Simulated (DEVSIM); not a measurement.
Device: Ru/ZrO2/SiO2/p-Si capacitor, at 300 K.

Layer 1 from the left is ZrO2, thickness (nm) 22.0. Layer 2 from the left is SiO2, thickness (nm) 0.530. Layer 3 from the left is Si, thickness (nm) 1500, Na (cm⁻³) 1.5e17.

Metal gate on the left, work function 4.7 eV. Fixed charge at the semiconductor interface -8.6e11 cm⁻² (in units of +e); no interface traps.

The device is made up for the run: typed textbook-type constants, with dimensions and the other settings drawn at random. Values at 300 K.

ZrO2: gap (eV) 5.7, affinity (eV) 2.6, permittivity 25. SiO2: gap (eV) 9, affinity (eV) 0.9, permittivity 3.9. Si: gap (eV) 1.124, affinity (eV) 4.05, permittivity 11.7, Nc (cm⁻³) 2.86e19, Nv (cm⁻³) 3.1e19.

Model (solved in DEVSIM): 1D Poisson equation in equilibrium, Boltzmann statistics, complete ionisation; no quantum confinement or tunnelling. Metal contacts follow the ideal Schottky-Mott rule: no Fermi-level pinning, no interface dipoles.

### Question
What does the simulation give for the flat-band voltage, the minimum of the low-frequency capacitance, the threshold voltage (band bending 2φF)?

### Answer
flat-band voltage -0.18 V; minimum of the low-frequency capacitance 0.116 μF/cm²; threshold voltage (band bending 2φF) 0.91 V.
